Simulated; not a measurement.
Subject: the energy of configuration A over configuration B. The value is E(A) − E(B).

Cell A: a slab of Al2O3 (corundum, R-3c) cut along (0001), 106 atoms, hexagonal cell of 9.56 Å (79.1 Å²), symmetry P1 within 0.02 Å, 11.0 Å thick under 16 Å of vacuum, in-plane vectors held at the crystal's; planes from bottom to top: Al4O12 | Al8 | O12 | Al8 | O12 | Al8 | H7O12 | H5 | H2 | H9O6 | H, its two faces unlike (dipole correction applied); added, foreign or displaced atoms, above the top plane and within the planes: four times Al bound to 3 O at 1.70 Å; four times H bound to 1 O at 0.98 Å; five times H bound to 1 O at 0.97 Å; three times H bound to 1 O at 0.99 Å; H2O with no bond to the solid, its nearest contact O···O 2.76 Å; H2O with no bond to the solid, its nearest contact H···O 1.75 Å and others; spin state with PBE: run without spin, k-point mesh 3×3×1.
```xyz
106
Lattice="9.5596 0.0000 0.0000 -4.7798 8.2788 0.0000 0.0000 0.0000 26.6386" Properties=species:S:1:pos:R:3 pbc="T T T"
O      1.3633    -0.0726    15.4152
O      3.6015     1.4227    15.3869
O      1.3021     2.4951    15.4191
Al    -0.2584     2.7330    14.5170
Al     2.1125     1.3071    14.1780
O      0.4860     4.0014    13.2228
O     -1.7364     2.7413    13.2338
O      0.4631     1.4320    13.2507
Al    -0.2694    -0.0344    12.3780
Al    -0.2702     2.7229    11.9127
O      1.2199    -0.0388    11.0340
O     -1.0103     1.2560    11.0335
O      1.3672     2.8147    11.0205
Al     2.1184     1.3429    10.0147
Al    -0.2704    -0.0347     9.7522
O      2.8149     2.6805     8.8540
O      0.6119     1.2751     8.8641
O      2.9292     0.0723     8.8595
Al    -0.2701     2.7230     8.7590
H      1.7769     0.1232    16.2869
H      4.2755     0.7220    15.4071
H      1.9542     3.1518    15.7050
O     -0.9661     4.1723    15.3582
O      1.3160     5.5430    15.3872
O     -1.0336     6.6613    15.4051
Al    -2.6197     6.8211    14.5105
Al    -0.2410     5.4726    14.1413
O     -1.9151     8.1308    13.2398
O     -4.1278     6.8639    13.2361
O     -1.9077     5.5755    13.2168
Al    -2.6600     4.1020    12.3638
Al    -2.6584     6.8623    11.9098
O     -1.1681     4.0967    11.0218
O     -3.4001     5.3955    11.0256
O     -1.0169     6.9571    11.0262
Al    -0.2709     5.4828    10.0115
Al    -2.6597     4.1031     9.7412
O      0.4244     6.8227     8.8568
O     -1.7774     5.4168     8.8589
O      0.5403     4.2133     8.8519
Al    -2.6618     6.8630     8.7547
H     -0.6356     4.4258    16.2295
H      1.9939     4.8392    15.2608
H     -0.3944     7.3760    15.5571
O      6.0897     0.0105    15.3606
O      8.3382     1.4818    15.4566
O      6.0680     2.6827    15.3175
Al     4.4670     2.7365    14.4670
Al     6.8908     1.3931    14.1841
O      5.2278     4.0072    13.2058
O      3.0168     2.7184    13.2137
O      5.2513     1.4532    13.2140
Al     4.5129    -0.0323    12.3665
Al     4.5079     2.7199    11.8914
O      5.9990    -0.0391    11.0241
O      3.7672     1.2522    11.0231
O      6.1538     2.8182    11.0242
Al     6.9000     1.3449    10.0162
Al     4.5084    -0.0359     9.7413
O      7.5945     2.6805     8.8596
O      5.3925     1.2781     8.8600
O      7.7115     0.0727     8.8656
Al     4.5095     2.7243     8.7412
H      6.2189     0.1026    16.3268
H      8.9436     0.7379    15.5960
H      6.1687     2.5442    16.2851
O      3.6679     4.1426    15.3457
O      6.0197     5.4735    15.3719
O      3.7394     6.7133    15.3923
Al     2.1592     6.9157    14.4791
Al     4.5081     5.4774    14.1343
O      2.8544     8.1741    13.2462
O      0.6556     6.8690    13.2232
O      2.8645     5.5947    13.2073
Al     2.1241     4.0998    12.3501
Al     2.1149     6.8620    11.8947
O      3.6052     4.0969    11.0150
O      1.3789     5.3940    11.0180
O      3.7624     6.9604    11.0354
Al     4.5096     5.4841    10.0145
Al     2.1186     4.1037     9.7314
O      5.2035     6.8230     8.8668
O      3.0038     5.4206     8.8565
O      5.3205     4.2125     8.8582
Al     2.1184     6.8658     8.7427
H      3.9985     4.3343    16.2542
H      6.5157     4.6227    15.3404
H      4.4519     7.3711    15.5191
O      6.5710     2.4777    18.0272
H      5.3714     4.2196    18.0761
H      7.5068     2.3649    17.7837
O      4.8544     4.9901    17.7664
H      2.9470     5.6020    17.9770
H      5.3856     5.3510    17.0030
O      1.9650     5.5624    18.0238
H      1.9016     3.7946    18.5118
H      1.6803     5.5989    17.0657
O      1.9551     2.8740    18.8820
H      2.4780     1.2793    18.2115
H      2.2976     3.0058    19.7789
O     -2.1070     8.6027    18.0154
H      4.5650    -0.0713    18.1265
H     -2.6523     8.1085    18.6483
O      5.5522    -0.0635    18.1369
H      6.2568     1.5626    18.2412
H      1.0938     7.3014    18.3160
```

Cell B: a slab of Al2O3 (corundum, R-3c) cut along (0001), 106 atoms, hexagonal cell of 9.56 Å (79.1 Å²), symmetry P1 within 0.02 Å, 9.8 Å thick under 17 Å of vacuum, in-plane vectors held at the crystal's; planes from bottom to top: Al4O12 | Al8 | O12 | Al8 | O12 | Al8 | H12O12 | H3 | H9O6, its two faces unlike (dipole correction applied); added, foreign or displaced atoms, above the top plane and within the planes: four times Al bound to 3 O at 1.70 Å; two times H bound to 1 O at 0.99 Å; six times H bound to 1 O at 0.98 Å; three times H bound to 1 O at 0.97 Å; H bound to 1 O at 0.96 Å; H2O with no bond to the solid, its nearest contact O···O 2.82 Å and others; spin state with PBE: run without spin, k-point mesh 3×3×1.
```xyz
106
Lattice="9.5596 0.0000 0.0000 -4.7798 8.2788 0.0000 0.0000 0.0000 26.6386" Properties=species:S:1:pos:R:3 pbc="T T T"
O      1.3960    -0.0531    15.4248
O      3.6828     1.3669    15.3807
O      1.4075     2.5434    15.4353
Al    -0.1826     2.7453    14.5172
Al     2.1780     1.2903    14.1840
O      0.5518     4.0119    13.2490
O     -1.6693     2.7444    13.2446
O      0.5339     1.4376    13.2575
Al    -0.2064    -0.0345    12.3908
Al    -0.2087     2.7255    11.9238
O      1.2815    -0.0405    11.0507
O     -0.9465     1.2569    11.0472
O      1.4295     2.8173    11.0376
Al     2.1815     1.3430    10.0325
Al    -0.2075    -0.0346     9.7669
O      2.8787     2.6813     8.8734
O      0.6758     1.2756     8.8799
O      2.9925     0.0726     8.8778
Al    -0.2067     2.7232     8.7714
H      1.7736     0.1176    16.3210
H      4.3429     0.6507    15.3060
H      2.1154     3.2202    15.4844
O     -0.8900     4.1693    15.3748
O      1.3528     5.5977    15.4341
O     -1.0282     6.6554    15.4363
Al    -2.5982     6.8138    14.5383
Al    -0.1792     5.4942    14.1877
O     -1.8614     8.1226    13.2519
O     -4.0759     6.8595    13.2564
O     -1.8505     5.5791    13.2569
Al    -2.5970     4.1077    12.3903
Al    -2.5944     6.8629    11.9326
O     -1.1051     4.1024    11.0438
O     -3.3368     5.3955    11.0515
O     -0.9544     6.9561    11.0459
Al    -0.2079     5.4840    10.0306
Al    -2.5960     4.1035     9.7643
O      0.4865     6.8228     8.8743
O     -1.7153     5.4170     8.8799
O      0.6027     4.2134     8.8699
Al    -2.5983     6.8634     8.7730
H     -0.6059     4.3875    16.2711
H      2.0246     4.8873    15.3636
H     -0.4943     7.3001    15.9143
O      6.1873     0.0440    15.3539
O      8.4391     1.4885    15.4533
O      6.1425     2.6892    15.3461
Al     4.5417     2.7091    14.4809
Al     6.9756     1.3974    14.2039
O      5.2884     4.0017    13.2316
O      3.0782     2.7099    13.2303
O      5.3225     1.4533    13.2259
Al     4.5746    -0.0345    12.3851
Al     4.5726     2.7194    11.9076
O      6.0620    -0.0401    11.0392
O      3.8298     1.2514    11.0412
O      6.2178     2.8197    11.0423
Al     6.9631     1.3454    10.0333
Al     4.5718    -0.0355     9.7594
O      7.6584     2.6825     8.8789
O      5.4554     1.2792     8.8776
O      7.7745     0.0734     8.8808
Al     4.5732     2.7259     8.7594
H      6.2730     0.1247    16.3210
H      9.0408     0.7390    15.5796
H      6.2172     2.5020    16.3049
O      3.7014     4.1023    15.3581
O      6.0328     5.4748    15.4096
O      3.7849     6.6994    15.4122
Al     2.2123     6.9280    14.4953
Al     4.5531     5.4667    14.1559
O      2.9225     8.1725    13.2545
O      0.7146     6.8726    13.2420
O      2.9184     5.5903    13.2304
Al     2.1851     4.0994    12.3691
Al     2.1772     6.8622    11.9133
O      3.6681     4.0973    11.0360
O      1.4419     5.3950    11.0351
O      3.8241     6.9589    11.0506
Al     4.5724     5.4845    10.0345
Al     2.1813     4.1047     9.7499
O      5.2672     6.8222     8.8849
O      3.0671     5.4203     8.8746
O      5.3844     4.2138     8.8800
Al     2.1812     6.8658     8.7645
H      4.0239     4.2549    16.2751
H      6.5295     4.6241    15.4028
H      4.4889     7.3653    15.5358
O      6.1733     2.5474    18.1670
H      5.6367     3.3830    18.2123
H      7.0777     2.7967    18.4165
O      4.7973     4.9220    17.8414
H      3.9117     5.3320    18.0136
H      5.2236     5.4131    17.0944
O      2.0304     5.6568    18.1414
H      1.7143     4.7418    18.3517
H      1.7836     5.7411    17.1846
O      1.1205     2.9487    18.1647
H      1.1446     2.7186    17.2013
H      1.5963     2.1899    18.5514
O     -2.3593     8.4809    18.0923
H      3.4020     0.0815    18.0790
H     -2.6924     7.7109    18.5801
O      5.2659    -0.1202    18.0331
H      5.6406     0.7273    18.3630
H      0.9970     7.4092    18.4121
```

All numbers come from an electronic-structure code, plane waves with PAW, the program's default PAW set, cutoff 420 eV, 500 eV for r2SCAN. The structures are at rest with PBE+D3(BJ), within the held lattices; other levels are single points on them. HSE06 runs on coarser k-point meshes, mended by the PBE difference between the two meshes. Neutral cells; Fermi-Dirac smearing of at most 0.05 eV in the solids, energies taken to zero width. The lattices are those relaxed with PBE+D3(BJ), so at other levels the solids can be strained, which adds to the spread. Larger cells are relaxed on a coarser mesh till forces fall under 0.03 eV/Å, which some starts already meet. A dispersion term (D3(BJ), or D4 for r2SCAN) was computed beside these levels and is taken off wherever the name lacks it. The PAW files were made for PBE and serve at the other functionals too. Space groups of crystals are read within 0.01 Å. No zero-point or thermal terms. No structure search was made; lower ones may exist. No correction for cell size.

Levels: PBE, PBE+D3(BJ), RPBE, r2SCAN, r2SCAN+D4, HSE06.

### Question
Which lies lower at each level?

### Answer
B: PBE (0.08), PBE+D3(BJ) (0.11), r2SCAN (0.11), r2SCAN+D4 (0.12), HSE06 (0.09); too close to call: RPBE (0.05) (values in eV; within 0.05 eV of zero counts as too close to call). The levels shown span 0.07 eV, from RPBE (0.05) to r2SCAN+D4 (0.12).
